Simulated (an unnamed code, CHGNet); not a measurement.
HgI2 (P4₂/nmc, No. 137; start mp-568742; not red HgI2, which has the same space group but a much smaller cell, but another polymorph): properties by level of theory

```csv
level (code),equilibrium lattice constant a (Å),c axis length (Å)
CHGNet 0.3.0 (CHGNet),9.216,13.127
CHGNet-r²SCAN (CHGNet),…,13.472
PBE-D4 (unnamed code),8.828,12.254
```

Problem. Complete the blanks.

Solution. 
- CHGNet-r²SCAN (CHGNet), equilibrium lattice constant a (Å): 8.741

Caveats: the relaxation could not lower the start's symmetry, so the cell can be a saddle point above a distorted one (CHGNet 0.3.0, CHGNet-r²SCAN, PBE-D4). The unnamed code's density-functional and Hartree–Fock values are scalar-relativistic unless marked +SOC, with PAW data made under PBE.

The computed numbers hold no vibrational or temperature effects.

A start named mp-… is a Materials Project structure, which can be a computed phase never made.

The unnamed code is a quantum-chemistry and plane-wave program.
